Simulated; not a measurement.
## (ZnSe)1/(CdS)13 zinc blende (001) superlattice on Ge (CdS held in this type, which need not be the stable form)

A (001) superlattice of 1 double layers of ZnSe and 13 of CdS (both in the zinc blende type), in-plane lattice that of Ge; the cell holds Zn1Se1Cd13S13; its two interfaces are unlike, and offsets are their mean (CdS held in this type, which need not be the stable form).

Level of theory: PBE (plane waves to 420 eV, PAW). No spin–orbit coupling; PBE gaps are too small against experiment. Its k-point mesh 6×6×1, Fermi–Dirac width 0.01 eV.

- period: 42.79 Å
- in-plane lattice vector: 4.078 Å
- strain of bulk ZnSe held on this lattice, in plane and along the normal: +0.59 %, then -0.68 %
- strain of bulk CdS held on this lattice, in plane and along the normal: -2.68 %, then +3.72 %
- PBE gap of the superlattice over the mesh and listed points off it: 0.89 eV

```yaml
crystal:
  lattice:
    - [4.07765, 0.00000, 0.00000]
    - [0.00000, 4.07765, 0.00000]
    - [0.00000, 0.00000, 42.78606]
  atoms:
    - { symbol: Zn, position: [0.00000, 0.00000, 0.99586] }
    - { symbol: Se, position: [0.50000, 0.00000, 0.02880] }
    - { symbol: Cd, position: [0.50000, 0.50000, 0.06833] }
    - { symbol: S, position: [0.00000, 0.50000, 0.10429] }
    - { symbol: Cd, position: [0.00000, 0.00000, 0.14025] }
    - { symbol: S, position: [0.50000, 0.00000, 0.17614] }
    - { symbol: Cd, position: [0.50000, 0.50000, 0.21206] }
    - { symbol: S, position: [0.00000, 0.50000, 0.24796] }
    - { symbol: Cd, position: [0.00000, 0.00000, 0.28388] }
    - { symbol: S, position: [0.50000, 0.00000, 0.31978] }
    - { symbol: Cd, position: [0.50000, 0.50000, 0.35570] }
    - { symbol: S, position: [0.00000, 0.50000, 0.39160] }
    - { symbol: Cd, position: [0.00000, 0.00000, 0.42752] }
    - { symbol: S, position: [0.50000, 0.00000, 0.46341] }
    - { symbol: Cd, position: [0.50000, 0.50000, 0.49933] }
    - { symbol: S, position: [0.00000, 0.50000, 0.53523] }
    - { symbol: Cd, position: [0.00000, 0.00000, 0.57114] }
    - { symbol: S, position: [0.50000, 0.00000, 0.60704] }
    - { symbol: Cd, position: [0.50000, 0.50000, 0.64295] }
    - { symbol: S, position: [0.00000, 0.50000, 0.67885] }
    - { symbol: Cd, position: [0.00000, 0.00000, 0.71477] }
    - { symbol: S, position: [0.50000, 0.00000, 0.75067] }
    - { symbol: Cd, position: [0.50000, 0.50000, 0.78658] }
    - { symbol: S, position: [0.00000, 0.50000, 0.82248] }
    - { symbol: Cd, position: [0.00000, 0.00000, 0.85840] }
    - { symbol: S, position: [0.50000, 0.00000, 0.89430] }
    - { symbol: Cd, position: [0.50000, 0.50000, 0.93021] }
    - { symbol: S, position: [0.00000, 0.50000, 0.96633] }
```
